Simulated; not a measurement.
Consider a periodic stack without vacuum, fcc Pd (1 1 1) on alpha quartz (1 0 0) (film strained to the substrate, started from cuts of the bulks and a machine-learned relaxation; slabs Si7O18 and Pd16, which can lie off the formulas): substrate slab Si7O18, film Pd16, surface cells [[0, 1], [-1, 0]] and [[-2, 2], [-1, -1]], film strained by -1.2 and +4.0 %, outermost planes O/O and Pd/Pd as cut, which need not be the usual terminations and can put a slab off its formula. Its start:

```
CELL_PARAMETERS angstrom
      5.50951     0.00000    -0.00430
      0.00000     5.02113     0.01509
     -1.39488    -1.18134    22.05953
ATOMIC_POSITIONS crystal
  Si 0.35997 0.88482 0.10750
  O  0.23002 0.08496 0.15603
  O  0.92846 0.29327 0.00826
  O  0.51280 0.05797 0.06176
  O  0.14023 0.71280 0.06897
  O  0.84350 0.34008 0.19243
  O  0.54632 0.68924 0.14478
  Si 0.40208 0.42559 0.30977
  Si 0.05098 0.12499 0.21115
  Si 0.70941 0.62212 0.20572
  O  0.26145 0.62853 0.35502
  O  0.91658 0.84745 0.22359
  O  0.53843 0.60253 0.26258
  O  0.20702 0.22478 0.27287
  O  0.88839 0.89290 0.39791
  O  0.60099 0.25060 0.34802
  Si 0.46449 0.96359 0.51151
  Si 0.09828 0.67449 0.41340
  Si 0.75613 0.17806 0.40996
  O  0.30762 0.11912 0.56387
  O  0.96689 0.39820 0.42788
  O  0.57445 0.17007 0.46501
  O  0.27146 0.76548 0.47263
  O  0.85874 0.41958 0.60970
  O  0.69382 0.80157 0.54262
  Pd 0.53655 0.27692 0.63290
  Pd 0.08876 0.25545 0.67034
  Pd 0.30757 0.76840 0.66021
  Pd 0.79038 0.80904 0.63281
  Pd 0.62805 0.02142 0.74508
  Pd 0.13411 0.97617 0.76749
  Pd 0.36656 0.48577 0.76401
  Pd 0.85393 0.53265 0.75504
  Pd 0.63230 0.75129 0.85449
  Pd 0.13926 0.68713 0.87073
  Pd 0.37040 0.20973 0.86838
  Pd 0.86877 0.22558 0.85341
  Pd 0.68527 0.48266 0.95277
  Pd 0.24279 0.48646 0.99690
  Pd 0.44993 0.97790 0.97178
  Pd 0.95203 0.94354 0.96141
```

The start was prepared with a machine-learned potential, and the result is one local minimum, with the in-plane cell held and forces under 0.04 eV/Å; the film can end far from its bulk form.

Calculation: PBE (plane waves to 420 eV, PAW). No spin–orbit coupling; the runs are not spin-polarised; PBE gaps are too small against experiment. Its k-point mesh 5×5×1, Fermi–Dirac width 0.05 eV.

Question: Predict the relaxed interface.

Answer: The interface area is 27.7 Å². The period comes out as 21.09 Å, the heights between the nearest atoms of the two slabs at the two interfaces comes out as 0.75 and 0.57 Å and the O–Pd contacts across the interfaces within 1.22 times the sum of covalent radii is 13, mean 2.06 Å. The Pd–Si contacts across the interfaces within 1.22 times the sum of covalent radii is 1, mean 3.01 Å.
